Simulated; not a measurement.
(Si,Ge): GeSi

A 64-atom cell of (Si,Ge) started in the diamond structure, site fractions Si 0.500, Ge 0.500, short-range order -0.06 among the nearest mixed sites of the first mixed sublattice (0 is random, a negative value favours unlike neighbours), space group P1 at the end.

The mixing enthalpy is taken against the end members in the diamond type, relaxed in the same cell and mesh.

Method: PBE (plane waves to 420 eV, PAW). Spin–orbit coupling is left out; PBE gaps are too small against experiment. Its k-point mesh 2×2×2 shifted by 0.5, 0.5, 0.5, Fermi–Dirac width 0.01 eV.

```
Item                                                                                               Value
----------------------------------------------------------  --------------------------------------------
volume per atom                                                                                 21.97 Å³
Ge–Si bonds (within 1.22 times the sum of covalent radii)   2.424 Å on average, from 2.400 to 2.450 (68)
Ge–Ge bonds (within 1.22 times the sum of covalent radii)   2.473 Å on average, from 2.463 to 2.492 (30)
Si–Si bonds (within 1.22 times the sum of covalent radii)   2.383 Å on average, from 2.364 to 2.404 (30)
mixing enthalpy per site of the mixed sublattice                                                  17 meV
departure of the mean lattice parameter from Vegard's line                                        -0.2 %
PBE gap over the mesh and listed points off it                                                   0.48 eV
```

```xyz
64
Lattice="11.2030 -0.0004 0.0008 -0.0004 11.2033 0.0005 0.0008 0.0005 11.2030" Properties=species:S:1:pos:R:3 pbc="T T T"
Ge     5.6225     0.0276    -0.0394
Ge     8.4123     2.7569    -0.0024
Ge     8.3992    -0.0099     2.7571
Si    -0.0237     0.0355     0.0224
Si     2.7877     2.8145    -0.0103
Ge     5.5802     5.6078     0.0282
Ge     8.4060     8.4031     0.0041
Ge     2.8025     0.0451     2.7985
Ge     5.5797     2.7795     2.7708
Si     8.4029     5.6530     2.8001
Si     5.6182     0.0326     5.6019
Ge     8.3921     2.7983     5.6516
Si     8.3898    -0.0058     8.3968
Si     0.0356     5.6101    -0.0251
Ge     2.7865     8.3555    -0.0058
Si     0.0280     2.7923     2.7583
Ge     2.8111     5.6190     2.7675
Si     5.6130     8.3610     2.8250
Ge    -0.0028    -0.0106     5.6587
Ge     2.8255     2.7816     5.6346
Ge     5.5493     5.6105     5.6125
Si     8.4331     8.4210     5.5954
Ge     2.8013     0.0541     8.4129
Si     5.5735     2.7765     8.3834
Ge     8.4522     5.5941     8.4166
Ge    -0.0295     8.3768     2.7664
Ge    -0.0468     5.5969     5.5873
Si     2.8383     8.3781     5.5757
Ge     0.0107     2.8037     8.4307
Si     2.8274     5.5640     8.4343
Ge     5.6059     8.4120     8.4404
Ge    -0.0441     8.4076     8.4043
Si     6.9984     1.3934     1.3895
Ge     9.8298     4.2378     1.4062
Ge     9.8291     1.4159     4.1792
Si     1.3861     1.4331     1.3591
Si     4.1660     4.1735     1.3767
Si     6.9990     7.0087     1.4407
Si     9.8219     9.8253     1.3694
Si     4.2325     1.3920     4.2292
Ge     7.0065     4.2282     4.1784
Si     9.7533     7.0210     4.1979
Si     6.9724     1.3759     7.0361
Si     9.8137     4.1895     7.0237
Si     9.8009     1.3491     9.7940
Si     1.3723     6.9713     1.3716
Ge     4.2350     9.7733     1.4120
Ge     1.3957     4.1747     4.1753
Si     4.1965     7.0255     4.1850
Ge     6.9894     9.7867     4.2209
Si     1.3966     1.4134     7.0210
Si     4.1984     4.1899     7.0532
Ge     7.0384     7.0260     6.9897
Si     9.7439     9.8051     7.0104
Si     4.1941     1.4606     9.8061
Ge     6.9776     4.1689     9.7800
Si     9.8308     6.9767     9.8380
Ge     1.4124     9.7706     4.2182
Ge     1.4486     6.9863     7.0037
Ge     4.2051     9.8190     6.9657
Si     1.4267     4.2203     9.8266
Si     4.1864     6.9723     9.7902
Si     7.0316     9.8254     9.7863
Ge     1.3681     9.8418     9.8341
```
